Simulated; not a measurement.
The reference is an 8-atom supercell of P in the black-P type structure (space group Cmce, No. 64; a = 3.3224 Å, b = 10.1950 Å, c = 4.1630 Å; layered, stacked along the Cartesian y axis) at its relaxed geometry. These lengths are those of the conventional cell; the supercell is a different, oblique one with edges of 5.36, 5.33 and 5.33 Å and angles of 102.8°, 78.9° and 78.9°.

Calculations: Kohn–Sham DFT with the PBE-D3(BJ) functional, run with PAW and 420 eV plane waves, no spin-orbit coupling.

Base values:

| Item | Result |
|---|---|
| Pressure | 0.0 GPa |

Perturbation: a neutral In on a P site, atoms relaxed at fixed cell, starting from a slightly rattled geometry.

Task: What happens to the shift of the substituted atom off its lattice site and pressure?

Result: The shift of the substituted atom off its lattice site is 0.56 Å, measured relative to the mean displacement of the other atoms; the pressure goes from zero to 3.0 GPa.

In so small a cell the defect repeats every few ångströms: this is an ordered compound, not a dilute defect. The final runs are not spin-polarised. Gaps under 0.05 eV, about the width of the smearing, are given as zero. The defect cell is not spin-polarised.
